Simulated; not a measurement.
Start from SnO in the litharge type structure (space group P4/nmm, No. 129).

```
CELL_PARAMETERS angstrom
      3.79339     0.00000     0.00000
      0.00000     3.79339     0.00000
      0.00000     0.00000     4.76431
ATOMIC_POSITIONS crystal
  Sn 0.50000 0.00000 0.24059
  Sn 0.00000 0.50000 0.75941
  O  0.00000 0.00000 0.00000
  O  0.50000 0.50000 0.00000
```

Cartesian axes are those of the cell as printed.

Calculations: r2SCAN+rVV10/PAW, spin-orbit coupling left out.

One change was made to it. Results:

The shortest interatomic distance drops by 0.005 Å (2.216 Å → 2.211 Å); the space group changes from P4/nmm (No. 129) to Pmmn (No. 59); the largest internal atomic displacement comes out as 0.006 Å; the energy hardly moves.

Problem. Name the change that was made.
(A) biaxial strain −0.38 %, plane normal [001]
(B) biaxial strain +1.80 %, plane normal [001]
(C) uniaxial strain ε_xx = −0.65 %
(D) isotropic strain +5.69 %

Solution. C, uniaxial strain ε_xx = −0.65 %. For comparison, the largest internal atomic displacement in the other runs: isotropic strain +5.69 % gives 0.126 Å.

At this level the unstrained cell has almost no gap (0.009 eV), whereas real SnO is a semiconductor. Each relaxation kept the symmetry of its starting cell; stability was not tested.
